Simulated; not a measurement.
**ZnInGaO4: element substitutions**

The parent structure is an ordered model of ZnInGaO4 (space group R3m, No. 160; a = 3.315 Å, c = 25.754 Å (hexagonal axes)), with Ga and Zn on separate sites. In real crystals they share their sites at random.

Each row replaces one element on all its sites; cell and atoms are relaxed.

Level of theory: PBEsol (plane waves to 420 eV, PAW, without spin-orbit coupling), earlier PAW set.

**Question.** Only one of these keeps a band gap. Which?
A) O → Te
B) Zn → Hg
C) In → Sc

**Answer.** C, In → Sc. Computed: Zn → Hg: zero; O → Te: zero; In → Sc: 2.37 eV

With Hg and Te present, leaving out spin-orbit coupling can change the band edges. Whether these cells are dynamically stable was not tested. The ordered cells of InGaHgO4, ZnInGaTe4 and ScZnGaO4 are hypothetical, made by substitution in the parent. All final runs are without spin polarisation. ZnInGaTe4 changed shape or symmetry markedly on relaxing and may have left the parent's structure type. A zero or small gap of InGaHgO4 and ZnInGaTe4 can be the functional's error rather than a property of the material.

The program is a quantum-chemistry and plane-wave code.
